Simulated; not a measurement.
Output of an unnamed-code run (abridged):

```
WARN the atoms were moved onto the symmetric positions of the space group found under crystal.symmetry.tolerance 1.0e-5 (fractional …
WARN dft: RAYON_NUM_THREADS=1 ignored (pool sized by the plan → 1); use --threads N
Pseudopotentials: kind: paw
Pseudopotential: Zr, paw, valence charge 12
Pseudopotential: S, paw, valence charge 6
Crystal: 6 atoms, lattice volume = 265.578 Å³
Basis set: ecut = 420 eV, 5153 PW (Γ), exchange–correlation on 50×50×320 points (8 copies of the dense FFT grid, shifted against one another)
Bands: 30, of which v1, the nominal top of the filled ones, is band 24 counted from 1 (23 counted from 0)
Symmetry: 12 space group operations
Space group: P-3m1 (ITA 164), of the structure as read, at distance tolerance 6.4e-5 Å
k-points: 8 of 49
Initial density: superposition of atomic densities (neutral atoms: chi_scale 0, normalization atom), corrected by the library's trained network
Initial wavefunctions: pseudopotential atomic-orbital guess
Eigensolver: davidson
Functional: x = pbe(κ = 0.804, μ = 0.2195149727645171), c = pbe(β = 0.06672455060314922)
SCF iter   1: F=—  HF=-11985.249140 eV  |F-HF|=—  |Δ(HF+E_count)|=         —  Δρ=1.21e-3  dr2=2.46e-2  ethr=1.77e-3  ⟨swp⟩=6.5  Hψ=1140  notcnv=0
all-band conjugate gradients solve this SCF's bands
preconditioner: auto → Resta (q_TF=auto, 2.051 Å⁻¹)
SCF iter   2: F=—  HF=-11985.249309 eV  |F-HF|=—  |Δ(HF+E_count)|=   1.69e-4  Δρ=7.48e-4  dr2=3.48e-3  ethr=5.13e-5  ⟨swp⟩=2.8  Hψ=444  notcnv=0  defer=15
SCF iter   3: F=—  HF=-11985.249317 eV  |F-HF|=—  |Δ(HF+E_count)|=   7.89e-6  Δρ=3.52e-4  dr2=5.17e-4  ethr=7.24e-6  ⟨swp⟩=2.0  Hψ=298  notcnv=0  defer=15
SCF iter   4: F=—  HF=-11985.249860 eV  |F-HF|=—  |Δ(HF+E_count)|=   5.43e-4  Δρ=9.35e-5  dr2=6.24e-5  ethr=1.08e-6  ⟨swp⟩=2.1  Hψ=342  notcnv=0  defer=15
SCF iter   5: F=—  HF=-11985.249986 eV  |F-HF|=—  |Δ(HF+E_count)|=   1.26e-4  Δρ=3.14e-5  dr2=9.35e-6  ethr=1.30e-7  ⟨swp⟩=2.2  Hψ=340  notcnv=0  defer=15
SCF iter   6: F=—  HF=-11985.249982 eV  |F-HF|=—  |Δ(HF+E_count)|=   3.33e-6  Δρ=1.68e-5  dr2=1.91e-6  ethr=1.95e-8  ⟨swp⟩=2.0  Hψ=327  notcnv=0  defer=15
SCF iter   7: F=—  HF=-11985.249982 eV  |F-HF|=—  |Δ(HF+E_count)|=   2.38e-7  Δρ=7.93e-6  dr2=3.90e-7  ethr=3.99e-9  ⟨swp⟩=2.0  Hψ=325  notcnv=0  defer=15
SCF iter   8: F=-11985.249982 eV  HF=-11985.249982 eV  |F-HF|=3.09e-8  |Δ(HF+E_count)|=   8.23e-9  Δρ=3.21e-6  dr2=5.21e-8  ethr=2.08e-10  ⟨swp⟩=10.5  Hψ=1037  notcnv=0
SCF 1 converged in 8 iterations: F = -11985.249982 eV  dr2 = 5.21e-8
SCF converged after 8 iterations
Free energy (F): -11985.249982 eV
Harris-Foulkes:  -11985.249982 eV  (|F-HF|=3.09e-8)
Internal energy: -11985.249982 eV  (E = F + TS)
E sigma→0 (E₀):  -11985.249982 eV
Fermi energy:    0.988082 eV
--- Per-component energies (eV) ---
  E_band       = -642.181690
  E_kinetic    = 1091.862485
  E_local      = -20953.257272  (includes V_loc(G=0)·N_el)
  E_nonlocal   = 269.095212
  E_hartree    = 9930.789794
  E_xc         = -713.176644
  E_vxc        = -733.150077  (∫ρ·V_xc dr)
  E_paw        = -8307.581264  (= ΣΔE_a)
  E_vpaw       = -178.322011  (= ΣTr[D̂ρ^β])
  E_aug_tail   = 0.000054  (compensation charges beyond the density's cutoff)
  E_ewald      = 6697.017653
  E_smearing   = -0.000000  (= −TS)
  E_closure    = 0.000000  (closes the sum)
  Σ components = -11985.249982   (vs F -11985.249982, Δ=0.00e0)
--- Forces (eV/Å), atoms counted from 1 ---
  atom   1  Zr     0.00000000    -0.00000000    -0.04531615
  atom   2  S      0.00000000    -0.00000000    -0.15367335
  atom   3  S      0.00000000     0.00000000     0.05084263
  atom   4  Zr     0.00000000     0.00000000     0.04531615
  atom   5  S     -0.00000000    -0.00000000    -0.05084263
  atom   6  S      0.00000000     0.00000000     0.15367335
  max |Σ_I F_I| component: 2.78e-17 eV/Å
--- Stress (GPa, compression-positive) ---
        0.239334       0.000000       0.000000
        0.000000       0.239334       0.000000
        0.000000       0.000000       0.161730
  P = ⅓ Tr σ = 0.2135 GPa (2.135 kbar)
  The stress holds the Pulay correction. Without it, at fixed plane waves, as pw.x and ABINIT print it: P = 0.2052 GPa
--- Band table (eV; the first three rows and the last of 8) ---
  k-point 0: bands = ["-48.4652", "-48.4652", "-26.5222", "-26.5219", "-26.3721", "-26.3721", "-26.3721", "-26.3721", "-12.0565", "-11.8971", "-10.9421", "-10.7266", "-3.6110", "-3.0188", "-2.1813", "-2.1813", "-2.1571", "-2.1571", "-0.8079", [...]
  k-point 1: bands = ["-48.4617", "-48.4617", "-26.5116", "-26.5113", "-26.4214", "-26.4214", "-26.3827", "-26.3827", "-11.8573", "-11.7012", "-10.9548", "-10.7663", "-3.3762", "-2.8439", "-2.5711", "-2.3629", "-2.0765", "-2.0381", "-0.7511", [...]
  k-point 2: bands = ["-48.4539", "-48.4539", "-26.5313", "-26.5312", "-26.4865", "-26.4863", "-26.4064", "-26.4064", "-11.4037", "-11.2671", "-10.9476", "-10.8228", "-3.1892", "-2.8708", "-2.6287", "-2.4224", "-2.1514", "-1.9445", "-1.8742", [...]
  k-point 7: bands = ["-48.4450", "-48.4450", "-26.5761", "-26.5760", "-26.5088", "-26.5087", "-26.4601", "-26.4599", "-10.9212", "-10.8679", "-10.8006", "-10.7812", "-3.1014", "-3.0974", "-2.8612", "-2.7140", "-2.3327", "-2.1870", "-1.6031", [...]
```

The structure:

```
CELL_PARAMETERS angstrom
      3.67098     0.00000     0.00000
     -1.83549     3.17916     0.00000
      0.00000     0.00000    22.75608
ATOMIC_POSITIONS crystal
  Zr 0.00000 0.00000 0.37174
  S  0.33333 0.66667 0.43587
  S  0.66667 0.33333 0.30761
  Zr 0.00000 0.00000 0.62826
  S  0.33333 0.66667 0.69239
  S  0.66667 0.33333 0.56413
```

Question: What input produced this log?

Answer: Other spellings and defaults could give the same log, and not every line can be read from it. The input that was run (DFT, PBE, plane waves, default PAW files):

Unnamed-code input:
```yaml
crystal:
  lattice:
    - [3.670980, 0.000000, 0.000000]
    - [-1.835490, 3.179162, 0.000000]
    - [0.000000, 0.000000, 22.756084]
  atoms:
    - { symbol: Zr, position: [0.000000, 0.000000, 0.371738] }
    - { symbol: S, position: [0.333333, 0.666667, 0.435870] }
    - { symbol: S, position: [0.666667, 0.333333, 0.307610] }
    - { symbol: Zr, position: [0.000000, 0.000000, 0.628262] }
    - { symbol: S, position: [0.333333, 0.666667, 0.692390] }
    - { symbol: S, position: [0.666667, 0.333333, 0.564130] }
basis:
  ecutwfc: 420.0
kpoints:
  mp_grid:
    grid: [7, 7, 1]
hamiltonian:
  xc: pbe
  pseudopotentials:
    kind: paw
scf:
  occupations:
    method: fermi_dirac
    width: 0.02
output:
  forces: true
  eigenvalues: true
  stress: true
```

The starting cell has typed, rounded lattice constants, without a prior relaxation at this level. The slab is cut from that crystal, and its faces are unrelaxed. Its lattice was rescaled by up to half a per cent. Spin polarisation is off, though cut faces can carry moments; a gap of a slab can lie between surface states. Another mesh or the band path of this cell gives a smaller gap, so this value is not converged in the mesh.

The unnamed code is a program for electronic structure.
